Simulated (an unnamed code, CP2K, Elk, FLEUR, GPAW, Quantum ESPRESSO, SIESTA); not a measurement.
# One structure in several programs: GeTe (R3m, 2 atoms in the cell)

Self-consistent single point.

```
CELL_PARAMETERS angstrom
      2.06852     1.19426     3.63341
     -2.06852     1.19426     3.63341
      0.00000    -2.38853     3.63341
ATOMIC_POSITIONS crystal
  Ge 0.99223 0.99223 0.99223
  Te 0.52878 0.52878 0.52878
```

All programs got the same cell, k-point mesh and kind of occupations (some realise fixed ones as a very narrow smearing) (in the unnamed code's words: kpoints.mp_grid.grid = 8 8 8; scf.occupations.method = fixed); potentials, basis and cutoffs are each program's usual ones.

```
code                                                                                                                                model  pressure (GPa)  largest force (eV/Å)  gap on the mesh (eV)  k-points           cutoff
----------------  -----------------------------------------------------------------------------------------------------------------------  --------------  --------------------  --------------------  --------  ---------------
CP2K                                                              PBE, GPW, DZVP-MOLOPT-SR-GTH basis, GTH-PBE potentials (GTH_POTENTIALS)            3.95                 0.397                 0.474       260      grid 400 Ry
GPAW                                                                                         PBE, GPAW PAW datasets PBE (gpaw-data 1.0.1)            2.74                 0.360                 0.466        65           600 eV
SIESTA            GGA PBE, numerical atomic orbitals DZP, PseudoDojo PBE standard norm-conserving potentials (rewritten from UPF to PSML)            4.54                 0.788                 0.490       296      grid 350 Ry
unnamed                                                                                                            PBE, default PAW files            2.98                 0.340                 0.458        65          default
Quantum ESPRESSO                                                                        PBE, SSSP 1.1.2 efficiency (PBE) pseudopotentials            2.92                 0.351                 0.420        65            50 Ry
Elk                                        PBE, all-electron FP-LAPW, Elk's shipped species files, APW+lo basis with extra local orbitals               –                     –                 0.445       120       rgkmax 7.5
FLEUR                                                                        PBE, all-electron FLAPW (FLEUR), scalar-relativistic valence               –                     –                 0.452        65  Kmax 4.1 1/bohr
```

A dash marks a value that a program does not give, or that is left out as unsure.

Gaps are read on the mesh.

The spread over the programs that give each value: pressure within 1.80 GPa; largest force within 0.448 eV/Å; gap on the mesh within 0.070 eV.

The starting cell comes from a database of computed structures (which also holds hypothetical and non-ambient phases and stackings), without a prior relaxation at this level. Its lattice was rescaled by a random factor within 2.5 % of one. On the unnamed code's run: Spin-orbit coupling is off. In the base run, with a pressure of about 3 GPa the cell is away from its equilibrium volume at this level.

Task: Why do the programs differ, and what cannot be compared?

Result: Differences of this kind can come from the potentials, where these differ, and from what each basis and cutoff leave unconverged. The valence holds different numbers of electrons (CP2K 10, GPAW 10, SIESTA 30, the unnamed code 30, Quantum ESPRESSO 20, FLEUR 30). The zero of total energies and Fermi levels follows the potentials and each program's conventions, so they are not compared here. CP2K and SIESTA use small atom-centred bases, whose incompleteness enters pressures, forces and empty levels differently from a plane-wave cutoff. Elk and FLEUR treat all electrons, but the usual bases taken here (sphere radii, linearisation, local orbitals, empty states) were not tested for convergence, so the values are no reference for the others. The unnamed code's pressure is given at a fixed set of plane waves, as the other plane-wave codes print theirs. The programs reduce the same mesh by symmetry to different extents, which changes the work and not the result. In the pressure, CP2K (by 1.03) and SIESTA (by 1.62) lie more than 1 GPa from the median of the plane-wave programs. In the force vectors, SIESTA (by 0.444) lies more than 0.08 eV/Å from the median of the plane-wave programs.

Left out of this page: ABINIT (failed or unconverged).

Keys are those of the unnamed code.
